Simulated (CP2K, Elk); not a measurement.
A CP2K input for a self-consistent single point of Te2Pt (P-3m1, 3 atoms in the cell) (DFT PBE, GPW, DZVP-MOLOPT-SR-GTH basis, GTH-PBE potentials (GTH_POTENTIALS)):

```
&GLOBAL
  PROJECT te2pt
  RUN_TYPE ENERGY_FORCE
  PRINT_LEVEL LOW
&END GLOBAL
&FORCE_EVAL
  METHOD Quickstep
  STRESS_TENSOR ANALYTICAL
  &DFT
    BASIS_SET_FILE_NAME BASIS_MOLOPT
    POTENTIAL_FILE_NAME GTH_POTENTIALS
    &QS
      METHOD GPW
      EPS_DEFAULT 1E-11
    &END QS
    &MGRID
      CUTOFF 500
      REL_CUTOFF 60
      NGRIDS 5
    &END MGRID
    &SCF
      SCF_GUESS ATOMIC
      EPS_SCF 1E-7
      MAX_SCF 100
      ADDED_MOS 6
      &DIAGONALIZATION
        ALGORITHM STANDARD
      &END DIAGONALIZATION
      &MIXING
        METHOD BROYDEN_MIXING
        ALPHA 0.2
        NBUFFER 10
      &END MIXING
      &SMEAR ON
        METHOD FERMI_DIRAC
        ELECTRONIC_TEMPERATURE [K] 1160.45
      &END SMEAR
    &END SCF
    &KPOINTS
      SCHEME MONKHORST-PACK 9 9 6
      GAMMA_CENTERED T
    &END KPOINTS
    &XC
      &XC_FUNCTIONAL PBE
      &END XC_FUNCTIONAL
    &END XC
    &PRINT
      &MO
        EIGENVALUES T
        OCCUPATION_NUMBERS T
        NDIGITS 8
        FILENAME mo
        &EACH
          QS_SCF 0
        &END EACH
        ADD_LAST NUMERIC
      &END MO
      &MULLIKEN OFF
      &END MULLIKEN
    &END PRINT
  &END DFT
  &SUBSYS
    &CELL
      ABC 3.95492500 3.95492653 5.35383800
      ALPHA_BETA_GAMMA 90.00000000 90.00000000 119.99999555
      PERIODIC XYZ
    &END CELL
    &COORD
      SCALED
      Te       0.66666700     0.33333300     0.75086000
      Te       0.33333300     0.66666700     0.24914000
      Pt       0.00000000     0.00000000     0.00000000
    &END COORD
    &KIND Te
      BASIS_SET DZVP-MOLOPT-SR-GTH-q6
      POTENTIAL GTH-PBE-q6
    &END KIND
    &KIND Pt
      BASIS_SET DZVP-MOLOPT-SR-GTH-q18
      POTENTIAL GTH-PBE-q18
    &END KIND
  &END SUBSYS
  &PRINT
    &FORCES ON
    &END FORCES
    &STRESS_TENSOR ON
    &END STRESS_TENSOR
  &END PRINT
&END FORCE_EVAL
```

### Question
Write the self-consistent energy calculation of this input, without its forces and stress, as an input for Elk.

### Answer
This is the input that was run; spellings and numerical settings could be chosen otherwise.

```
tasks
  0

xctype
  20

rmtscf
  0.89

swidth
  0.00367493

maxscl
  100

avec
    7.4737267081    0.0000000977    0.0000000000
   -3.7368634387    6.4724371413    0.0000000000
    0.0000000000    0.0000000000   10.1172875356

atoms
  2
  'Te.in'
  2
  0.6666666667  0.3333333333  0.7508600000    0.0 0.0 0.0
  0.3333333333  0.6666666667  0.2491400000    0.0 0.0 0.0
  'Pt.in'
  1
  0.0000000000  0.0000000000  0.0000000000    0.0 0.0 0.0

ngridk
  9 9 6
```

Basis, cutoffs, solver keys and any potentials are the target program's own. This input uses DFT, PBE, all-electron FP-LAPW, Elk's shipped species files, default APW+lo basis.

The starting cell comes from a database of computed structures (which also holds hypothetical and non-ambient phases and stackings), without a prior relaxation at this level. Its lattice was rescaled by a random factor within 2.5 % of one. For this run, on top of that: lattice scaled by 0.98.
